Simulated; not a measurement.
Subject: the energy change on adding H to slab B from H2 (gas). Reaction: cell B + 1/2 H2 (gas) → cell A. A negative value means that the right-hand side lies lower.

Cell A: a slab of Pt (fcc, Fm-3m) cut along (111), 17 atoms, hexagonal cell of 5.62 Å (27.3 Å²), symmetry P3m1, 7.8 Å thick under 16 Å of vacuum, in-plane vectors held at the crystal's; planes from bottom to top: Pt4 × 4 | H; added, foreign or displaced atoms, above the top plane: H bound to 3 Pt at 1.86 Å; against B it holds H more, on a cell with four atoms a plane; spin state with PBE: run without spin, k-point mesh 10×10×1.
```
Pt16H
1.0
    5.61701     0.00000     0.00000
    2.80850     4.86447     0.00000
    0.00000     0.00000    23.86350
Pt H
16 1
Cartesian
  7.02331   4.05491   8.00136
  4.21238   2.43202  10.29724
  1.40149   0.80915  12.57519
  6.99351   4.03770  14.91866
  5.61701   1.61913   8.00136
  2.80850   0.00043  10.29724
  2.80850   3.24617  12.57519
  5.61701   1.65354  14.91866
  4.21071   4.05491   8.00136
  1.40463   2.43202  10.29724
  4.21552   0.80915  12.57519
  4.24051   4.03770  14.91866
  2.80850   1.62149   7.99158
  0.00000   0.00000  10.31008
  5.61701   3.24298  12.58628
  2.80850   1.62149  14.85470
  0.00000   0.00000  15.77875
```

Cell B: a slab of Pt (fcc, Fm-3m) cut along (111), 16 atoms, hexagonal cell of 5.62 Å (27.3 Å²), symmetry P-3m1, 6.9 Å thick under 16 Å of vacuum, in-plane vectors held at the crystal's; planes from bottom to top: Pt4 × 4; all atoms within 0.5 Å of the crystal's sites, so no reconstruction; spin state with PBE: run without spin, k-point mesh 10×10×1.
```yaml
crystal:
  lattice:
    - [5.61701, 0.00000, 0.00000]
    - [2.80850, 4.86447, 0.00000]
    - [0.00000, 0.00000, 22.87940]
  atoms:
    - { symbol: Pt, position: [0.83333, 0.83333, 0.34992] }
    - { symbol: Pt, position: [0.50000, 0.50000, 0.45048] }
    - { symbol: Pt, position: [0.16667, 0.16667, 0.54952] }
    - { symbol: Pt, position: [0.83333, 0.83333, 0.65008] }
    - { symbol: Pt, position: [0.83333, 0.33333, 0.34992] }
    - { symbol: Pt, position: [0.50000, 0.00000, 0.45048] }
    - { symbol: Pt, position: [0.16667, 0.66667, 0.54952] }
    - { symbol: Pt, position: [0.83333, 0.33333, 0.65008] }
    - { symbol: Pt, position: [0.33333, 0.83333, 0.34992] }
    - { symbol: Pt, position: [0.00000, 0.50000, 0.45048] }
    - { symbol: Pt, position: [0.66667, 0.16667, 0.54952] }
    - { symbol: Pt, position: [0.33333, 0.83333, 0.65008] }
    - { symbol: Pt, position: [0.33333, 0.33333, 0.34992] }
    - { symbol: Pt, position: [0.00000, 0.00000, 0.45048] }
    - { symbol: Pt, position: [0.66667, 0.66667, 0.54952] }
    - { symbol: Pt, position: [0.33333, 0.33333, 0.65008] }
```

Reference: an isolated H2 molecule (singlet) in a box of 11 × 11 × 13 Å.

All numbers come from an electronic-structure code, plane waves with PAW, its PAW set soft_1, cutoff 500 eV. The structures are at rest with PBE, within the held lattices; other levels are single points on them. Neutral cells; Fermi-Dirac smearing of at most 0.10 eV in the solids, energies taken to zero width. The lattices are those relaxed with PBE, so at other levels the solids can be strained. A dispersion term (D3(BJ), or D4 for r2SCAN) was computed beside these levels and is taken off wherever the name lacks it. No zero-point or thermal terms. No structure search was made; lower ones may exist. The runs are scalar-relativistic, without spin-orbit coupling. Values are for these cell sizes. Cell A has symmetry P3m1 and got no random move, so less symmetric positions, which may lie lower, weren't tried.

Task: What value does r2SCAN give?

Result: -0.54 eV, for cell B + 1/2 H2 (gas) → cell A.
